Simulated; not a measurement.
Effect of biaxial strain +1.05 %, plane normal [110], relaxed out of plane on PbF2

Take PbF2 in the fluorite structure (space group Fm-3m, No. 225; a = 5.899 Å) as the base. Axes: x, y, z lie along the cube axes.

One thing is altered: biaxial strain +1.05 %, plane normal [110], relaxed out of plane (Cartesian); in-plane vectors clamped, the third vector and the atoms free.

Computed with plane-wave PAW DFT at the PBEsol level (unnamed code 420 eV), no spin-orbit coupling. k-mesh 10×10×10 (Γ-centred); smearing 0.05 eV (Fermi–Dirac).

| quantity | base | changed | shift |
|---|---|---|---|
| space group | Fm-3m (No. 225) | Immm (No. 71) | – |
| shortest interatomic distance | 2.554 Å | 2.551 Å | -0.003 Å |
| energy relative to the base (free energy F) | 0 meV/atom | +1.2 meV/atom | +1.2 meV/atom |
| pressure (mean of the normal stresses, compression positive) | 0.0 kbar | -6.8 kbar | -6.8 kbar |
| band gap | 4.31 eV | 4.28 eV | -0.021 eV |
| gap character | – | indirect, k = (0.300, -0.400, -0.300) in the run's primitive reciprocal basis → T | – |
| smallest direct gap | 4.46 eV | 4.44 eV | -0.02 eV |
| out-of-plane strain | – | -1.18 % | – |
| ratio −ε⊥/ε∥ | – | 1.12 | – |
| mean in-plane stress (compression positive) | – | -1.0 GPa | – |

A biaxial case was relaxed in a doubled cell and then solved in the primitive one. Spin-orbit coupling, missing from the scalar runs, can matter with Pb. No phonon test of stability was made. k-point labels follow each cell's own Brillouin zone.
